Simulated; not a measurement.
## Sr, element substitutions

Take Sr in the fcc (Cu type) structure (space group Fm-3m, No. 225; a = 5.923 Å) as the base.

Each row replaces one element on all its sites; cell and atoms are relaxed.

Levels (PAW, earlier PAW set): PBEsol (420 eV, scalar-relativistic without spin-orbit coupling); r2SCAN (500 eV, without spin-orbit coupling); PBEsol+SOC (420 eV, noncollinear with spin-orbit coupling).

Pressures by level, all at the geometries relaxed with PBEsol:

```tsv
case	PBEsol	r2SCAN	PBEsol+SOC
base	0.0 GPa	1.2 GPa	0.0 GPa
Sr → Be	0.0 GPa	1.4 GPa	0.0 GPa
Sr → Mg	0.0 GPa	0.2 GPa	0.0 GPa
Sr → Ca	0.0 GPa	1.2 GPa	0.0 GPa
```

Single points use the geometry relaxed with PBEsol. Their cutoffs differ, which shifts pressures a little. Differences between runs with and without spin-orbit coupling are approximate. Stability against distortions was not tested. As relaxed here, Be is a hypothetical phase, not in the database extracts checked. For Mg in this form, whether it has been made was not checked. This is not the structure that Mg has at room temperature and ambient pressure.
